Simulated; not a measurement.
**W: response to strain**

Start from W in the bcc (W type) structure (space group Im-3m, No. 229; a = 3.169 Å; relaxed with 0.1 eV smearing). Axes: x, y, z lie along the cube axes.

Strains are applied to the cell and any free atomic positions relax.

Method: r2SCAN, spin-orbit coupling left out.

Candidates:
(a) uniaxial strain ε_zz = −1.00 %
(b) uniaxial strain ε_zz = −2.00 %
(c) uniaxial strain ε_zz = −3.00 %
(d) uniaxial strain ε_zz = −2.50 %
(e) uniaxial strain ε_zz = −1.50 %

Notes on the quantities. energy relative to the base: free energy F.

Order them by energy relative to the base, lowest first.

(a) uniaxial strain ε_zz = −1.00 % (+2.8 meV/atom), (e) uniaxial strain ε_zz = −1.50 % (+6.3 meV/atom), (b) uniaxial strain ε_zz = −2.00 % (+11 meV/atom), (d) uniaxial strain ε_zz = −2.50 % (+18 meV/atom), (c) uniaxial strain ε_zz = −3.00 % (+26 meV/atom)

Stability against distortions was not tested. All final runs are without spin polarisation.
